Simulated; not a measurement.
Chalcopyrite LiInTe2, treated with PBEsol (plane waves, PAW).

Settings: plane-wave cutoff 520 eV, 8×8×8 k mesh, Fermi–Dirac smearing 0.01 eV, scalar-relativistic PAW data made under PBE.

On both sides of the equilibrium volume: at 31.743 Å³/atom the pressure is 0.55 GPa and the direct gap at Γ 1.510 eV; at 33.039 Å³/atom they are -0.49 GPa and 1.428 eV. The fitted bulk modulus is 25.8 GPa.

Question: Work out the volume deformation potential of this gap and its pressure coefficient, in two ways.

Answer: a_V = dE_g/d ln V = (1.428 − 1.510)/ln(33.039/31.743) = -2.05 eV. Since dP = −B d ln V, dE_g/dP = −a_V/B = 79 meV/GPa. Straight from the pressures: (1.510 − 1.428)/(0.55 − (-0.49)) = 79 meV/GPa. At this level and over this range the gap at Γ widens under pressure.

Spin–orbit coupling is not included; with these elements it can move the gap by several tenths of an eV or more.

The program is a code for electronic structure.
